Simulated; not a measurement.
We look at the surface energy of the Ag(111) slab, the mean of its two faces. Reaction: 16 Ag (fcc) → cell A.

Cell A: a slab of Ag (fcc, Fm-3m) cut along (111), 16 atoms, hexagonal cell of 2.93 Å (7.4 Å²), symmetry P-3m1 within 0.02 Å, 35.8 Å thick under 16 Å of vacuum, in-plane vectors held at the crystal's; planes from bottom to top: Ag × 16; all atoms within 0.5 Å of the crystal's sites, in a cell too small to show a reconstruction; spin state with PBE: run without spin, k-point mesh 18×18×1.
```
CELL_PARAMETERS angstrom
      2.93298     0.00000     0.00000
      1.46649     2.54003     0.00000
      0.00000     0.00000    51.92148
ATOMIC_POSITIONS crystal
  Ag 0.00000 0.00000 0.15482
  Ag 0.33333 0.33333 0.20071
  Ag 0.66667 0.66667 0.24652
  Ag 0.00000 0.00000 0.29255
  Ag 0.33333 0.33333 0.33866
  Ag 0.66667 0.66667 0.38472
  Ag 0.00000 0.00000 0.43086
  Ag 0.33333 0.33333 0.47693
  Ag 0.66667 0.66667 0.52307
  Ag 0.00000 0.00000 0.56914
  Ag 0.33333 0.33333 0.61528
  Ag 0.66667 0.66667 0.66134
  Ag 0.00000 0.00000 0.70745
  Ag 0.33333 0.33333 0.75348
  Ag 0.66667 0.66667 0.79929
  Ag 0.00000 0.00000 0.84518
```

Reference: Ag (fcc, Fm-3m), 1 atom in the cell, the relaxed perfect crystal repeated, atoms not moved again, k-point mesh 18×18×19 on the run's own vectors.

All numbers come from an electronic-structure code, plane waves with PAW, the program's default PAW set, cutoff 420 eV, 500 eV for r2SCAN. The structures are at rest with PBE, within the held lattices; other levels are single points on them. Neutral cells; Fermi-Dirac smearing of at most 0.10 eV in the solids, energies taken to zero width. The lattices are those relaxed with PBE, so at other levels the solids can be strained, which adds to the spread. A dispersion term (D3(BJ), or D4 for r2SCAN) was computed beside these levels and is taken off wherever the name lacks it. No zero-point or thermal terms. The structures are the rest points that the relaxations reached, not proven lowest. Values are for these cell sizes.

Question: Estimate the value that PBE returns for this input.

Answer: 0.75 J/m², for 16 Ag (fcc) → cell A.

Question: How does the value move with the functional?

Answer: 
```
Method      value (J/m²)  less PBE
----------  ------------  --------
PBE+D3(BJ)          1.31      0.56
r2SCAN+D4           1.11      0.36
```

The levels shown span 0.56 J/m², from PBE (0.75) to PBE+D3(BJ) (1.31).
